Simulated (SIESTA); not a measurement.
## A worked fit of the energy against the mesh, with one run withheld: GaAs (R3m, 2 atoms in the cell)

```
GaAs
1.0
    0.00000     2.83913     2.83913
    2.83913     0.00000     2.83913
    2.83913     2.83913     0.00000
Ga As
1 1
Direct
  0.00508   0.00508   0.00508
  0.25000   0.25000   0.25000
```

Method of the run: GGA PBEsol, numerical atomic orbitals DZP, PseudoDojo PBEsol standard norm-conserving potentials (rewritten from UPF to PSML) (SIESTA 5.4.2).

Base settings: XC.functional = GGA; XC.authors = PBEsol; potentials = PseudoDojo PBEsol standard; PAO.BasisSize = DZP; PAO.EnergyShift = 0.005 Ry; MeshCutoff = 350 Ry; kgrid.MonkhorstPack = 3 3 3; OccupationFunction = FD; ElectronicTemperature = 20 meV; MaxSCFIterations = 150.

The last step of the ladder, which sets the zero, is kgrid.MonkhorstPack = 22 22 22.

The starting cell has typed, rounded lattice constants, without a prior relaxation at this level. Its lattice was rescaled by up to half a per cent. One atom was moved a little off its site on purpose. Values carry the incompleteness of an atom-centred basis.

In a gapped crystal the sum over the mesh converges exponentially with the size of the supercell that the mesh stands for: ln(ΔF) = a + b·N.

```
kgrid.MonkhorstPack  divisions along the first axis  F less the last step's (meV/atom)  ln of it
-------------------  ------------------------------  ---------------------------------  --------
3 3 3                                             3                             295.78     5.690
4 4 4                                             4                              92.12     4.523
5 5 5                                             5                              32.37     3.477
6 6 6                                             6                                  ?         ?
7 7 7                                             7                               5.64     1.730
```

Problem. Fit the line to the 4 rows given and predict the withheld one.

Solution. Means: x̄ = 4.7500, ȳ = 3.8550. Σ(x − x̄)(y − ȳ) = -8.588 and Σ(x − x̄)² = 8.750, so b = -0.9815 and a = ȳ − b·x̄ = 8.5171; each further division cuts the miss by a factor of 2.7. The largest residual of the fitted rows is 0.13. At x = 6 the line gives 2.628, that is 13.8 meV/atom. The run gave 13.15 meV/atom, a miss of 0.65 meV/atom (5 %). The table is a window of a longer ladder. The rows were chosen because the form fits them, the withheld one included, so this shows the method and is no test of the form.

Left out of this page: 11 runs of the series outside the window shown, repeating another row's setting, or not comparable.
